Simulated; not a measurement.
**Convergence study of the k-point mesh for HfB2 (P6mm, 3 atoms in the cell)**

```
HfB2
1.0
    1.57471    -2.72748     0.00000
    1.57471     2.72748     0.00000
    0.00000     0.00000     3.49044
Hf B
1 2
Direct
  0.00000   0.00000   0.01432
  0.33333   0.66667   0.50000
  0.66667   0.33333   0.50000
```

Level of theory: PBE, PAW files (plane waves).

Base settings: basis.ecutwfc = 420 eV; kpoints.mp_grid.grid = 12 12 10; hamiltonian.xc = pbe; hamiltonian.pseudopotentials = {kind: paw} (the program's default PAW files); scf.occupations.method = gaussian; scf.occupations.width = 0.1 eV.

The second cell is the first with its lattice scaled by 0.98.

Only quantities that move along the ladder and can be compared are tabulated.

The count of work is k-points × plane waves × bands × iterations; it is no time. Core times come from one kind of shared machine, to one figure; runs under 30 s give none.

The starting cell has typed, rounded lattice constants, without a prior relaxation at this level. Its lattice was rescaled by up to half a per cent. One atom was moved a little off its site on purpose. The program's pressure includes its estimate of the finite-basis (Pulay) stress.

Steps (kpoints.mp_grid.grid): 2 2 2; 3 3 2; 3 3 3; 4 4 3; 5 5 4; 6 6 5; 7 7 6; 8 8 6; 8 8 7; 9 9 7; 10 10 8; 11 11 9; 12 12 10; 13 13 10; 14 14 11; 16 16 12; 17 17 14; 19 19 15; 21 21 17; 23 23 18; 26 26 20; 29 29 23; 32 32 25; 35 35 28; 39 39 31.

Question: What is the coarsest kpoints.mp_grid.grid that holds the pressure within 0.1 GPa of the last step, with all finer ones?

Answer: 7 7 6, at 0.014 of the last step's count of work; the step before is off by 0.20 GPa.

Question: What is the coarsest kpoints.mp_grid.grid that holds the energy of the compressed cell less the first within 0.2 meV/atom of the last step, with all finer ones?

Answer: 10 10 8, at 0.030 of the last step's count of work; the step before is off by 0.21 meV/atom.

Question: What is the coarsest kpoints.mp_grid.grid that holds the free energy within 1 meV/atom of the last step, with all finer ones?

Answer: 12 12 10, at 0.048 of the last step's count of work; the step before is off by 1.6 meV/atom.

```csv
kpoints.mp_grid.grid,free energy less the last step's (meV/atom),energy of the compressed cell less the first (meV/atom),pressure (GPa),largest difference of a force vector from the last step's (eV/Å),count of work / last,core time / last (rough)
2 2 2,168.27,27.63,-0.61,0.865,0.0019,–
3 3 2,-17.00,24.30,-1.46,0.153,0.0026,–
3 3 3,-13.70,23.97,-1.49,0.082,0.0026,–
4 4 3,16.68,28.10,-0.40,0.031,0.0034,–
5 5 4,7.08,27.85,-0.44,0.048,0.0064,–
6 6 5,15.68,27.92,-0.41,0.052,0.010,–
7 7 6,1.86,27.22,-0.60,0.013,0.014,–
8 8 6,0.62,27.12,-0.62,0.005,0.017,–
8 8 7,0.74,27.11,-0.62,0.005,0.017,–
9 9 7,3.66,27.37,-0.56,0.002,0.020,–
10 10 8,0.58,27.28,-0.58,0.008,0.030,–
11 11 9,-1.55,27.09,-0.63,0.002,0.034,–
12 12 10,-0.64,27.15,-0.61,0.004,0.048,–
13 13 10,-0.32,27.20,-0.60,0.007,0.054,–
14 14 11,-0.01,27.18,-0.61,0.002,0.061,–
16 16 12,-0.26,27.11,-0.62,0.001,0.089,–
17 17 14,-0.09,27.13,-0.62,0.002,0.11,–
19 19 15,0.00,27.15,-0.61,0.001,0.14,–
21 21 17,0.05,27.14,-0.61,0.002,0.18,–
23 23 18,0.18,27.16,-0.61,0.000,0.24,–
26 26 20,0.01,27.16,-0.61,0.000,0.33,0.4
29 29 23,0.05,27.15,-0.61,0.000,0.43,0.4
32 32 25,0.05,27.16,-0.61,0.000,0.56,0.6
35 35 28,-0.01,27.16,-0.61,0.000,0.77,0.8
39 39 31,0.00,27.15,-0.61,0.000,1.0,1
```

The energy difference between the two cells stays within 1 meV/atom of the last step's from 4 4 3 on, the total only from 12 12 10 on: much of the error is common to both cells and cancels.

Two neighbours can agree and both be off: 3 3 2 and 3 3 3 differ by 0.34 meV/atom in the energy of the compressed cell less the first, yet lie about 3.2 meV/atom from the last step.

Keys are those of the program.
